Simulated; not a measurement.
Response to strain in hypothetical P3_121 CuCl

Consider CuCl (space group P3_121, No. 152; a = 3.976 Å, c = 8.974 Å; a hypothetical phase, not in the database extracts checked; made of chains). Axes: x lies along a and z along c of the hexagonal cell.

Strains are applied to the cell and any free atomic positions relax; under biaxial strain the out-of-plane vector relaxes too; under stress the whole cell relaxes.

Calculations: DFT with PBEsol, PAW potentials and a 420 eV plane-wave cutoff, no SOC.

Notes on the quantities. energy relative to the base: free energy F.

```json
[
 {"change": "base", "band gap": "2.06 eV", "electron mass": "0.53 mₑ along c, 0.88 mₑ across (at Γ)", "energy relative to the base": "0 meV/atom"},
 {"change": "biaxial strain −4.18 %, plane normal [001], relaxed out of plane", "band gap": "1.80 eV", "electron mass": "0.45 mₑ out of plane, 0.76 mₑ in plane (at Γ)", "energy relative to the base": "–"},
 {"change": "isotropic strain −5.64 %", "band gap": "0.18 eV", "electron mass": "0.21 mₑ along c, 0.20 mₑ across (at Γ)", "energy relative to the base": "-22 meV/atom"},
 {"change": "uniaxial stress, 2 GPa compression along z", "band gap": "1.90 eV", "electron mass": "0.33 mₑ along k, 0.46 mₑ across (off the special points)", "energy relative to the base": "-63 meV/atom"},
 {"change": "uniaxial stress, 2 GPa compression along x", "band gap": "0.52 eV", "electron mass": "0.52 mₑ along x, 0.15 mₑ along y, 0.58 mₑ along z (at Γ)", "energy relative to the base": "-18 meV/atom"}
]
```

Masses are band curvatures over ±0.01 Å⁻¹ around the edge. Along k means along the line from Γ to the band edge. Beyond what the load breaks, stability against distortions was not tested. No Hubbard U is applied. The final runs are not spin-polarised. Under isotropic strain −5.64 % the atoms moved into another structure of higher symmetry (P6_422), which lies below the base in energy and is under tension rather than compression. The base is thus at best metastable at this level, and this row compares two structures rather than showing the base's own response to strain. No dispersion term is included in the PBEsol runs. Under uniaxial stress, 2 GPa compression along z and uniaxial stress, 2 GPa compression along x the cell changed shape so far that it is another structure. The zero or small gap of CuCl under isotropic strain −5.64 % can change with the level of theory. Labels are those of the standard path for the cell's own space group.
